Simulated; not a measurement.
Cell of (GaAs)4/(InP)5 zinc blende (111) superlattice on InP, with its geometry taken from a PBE run:

```
CELL_PARAMETERS angstrom
      4.21436     0.00000     0.00000
     -2.10718     3.64974     0.00000
      0.00000     0.00000    30.31585
ATOMIC_POSITIONS crystal
  Ga 0.00000 0.00000 0.99587
  As 0.00000 0.00000 0.07815
  Ga 0.33333 0.66667 0.10365
  As 0.33333 0.66667 0.18592
  Ga 0.66667 0.33333 0.21153
  As 0.66667 0.33333 0.29381
  Ga 0.00000 0.00000 0.31936
  As 0.00000 0.00000 0.40126
  In 0.33333 0.66667 0.43379
  P  0.33333 0.66667 0.51861
  In 0.66667 0.33333 0.54719
  P  0.66667 0.33333 0.63214
  In 0.00000 0.00000 0.66066
  P  0.00000 0.00000 0.74562
  In 0.33333 0.66667 0.77418
  P  0.33333 0.66667 0.85915
  In 0.66667 0.33333 0.88776
  P  0.66667 0.33333 0.97314
```

Calculation: PBE with spin-orbit coupling (plane waves to 420 eV, PAW).  Its k-point mesh 9×9×1, Fermi–Dirac width 0.01 eV.

### Question
Give the plane-averaged electrostatic potential energy of an electron along the normal (the smooth PAW potential), about its mean over the cell.

### Answer
```csv
z (Å),V (eV)
0.000,-1.56
0.281,0.47
0.561,2.65
0.702,3.78
0.982,5.18
1.263,5.19
1.544,3.63
1.825,1.78
1.965,1.39
2.246,0.75
2.526,-1.16
2.807,-3.01
3.088,-2.82
3.228,-1.86
3.509,0.20
3.789,2.28
4.070,4.41
4.351,5.27
4.632,4.77
4.772,3.88
5.053,1.91
5.333,1.19
5.614,0.16
5.895,-1.98
6.035,-2.88
6.316,-3.05
6.597,-1.13
6.877,0.84
7.158,3.04
7.298,4.10
7.579,5.18
7.860,4.91
8.140,3.06
8.421,1.48
8.561,1.20
8.842,0.36
9.123,-1.71
9.404,-3.28
9.684,-2.55
9.825,-1.49
10.105,0.51
10.386,2.69
10.667,4.67
10.947,5.28
11.088,5.10
11.368,3.49
11.649,1.89
11.930,1.52
12.211,0.42
12.491,-2.77
12.632,-4.35
12.912,-5.47
13.193,-4.32
13.474,-2.68
13.754,0.00
13.895,1.59
14.175,4.15
14.456,5.15
14.737,4.90
15.018,2.99
15.158,1.22
15.439,-2.68
15.719,-5.65
16.000,-7.31
16.281,-6.63
16.421,-5.76
16.702,-4.17
16.982,-2.17
17.263,0.79
17.544,3.69
17.684,4.55
17.965,5.25
18.246,4.68
18.526,2.24
18.807,-1.67
19.088,-4.91
19.228,-6.18
19.509,-7.33
19.790,-6.18
20.070,-4.51
20.351,-2.72
20.491,-1.47
20.772,1.63
21.053,4.22
21.333,5.23
21.614,5.01
21.754,4.35
22.035,1.38
22.316,-2.52
22.597,-5.51
22.877,-7.21
23.018,-7.16
23.298,-5.69
23.579,-4.09
23.860,-2.10
24.140,0.84
24.281,2.42
24.561,4.63
24.842,5.34
25.123,4.80
25.404,2.40
25.544,0.48
25.825,-3.27
26.105,-6.02
26.386,-7.21
26.667,-6.11
26.947,-4.45
27.088,-3.67
27.368,-1.46
27.649,1.61
27.930,4.22
28.211,5.25
28.351,5.30
28.632,4.40
28.912,1.49
29.193,-2.57
29.474,-5.76
29.614,-6.49
29.895,-5.62
30.175,-2.85
```
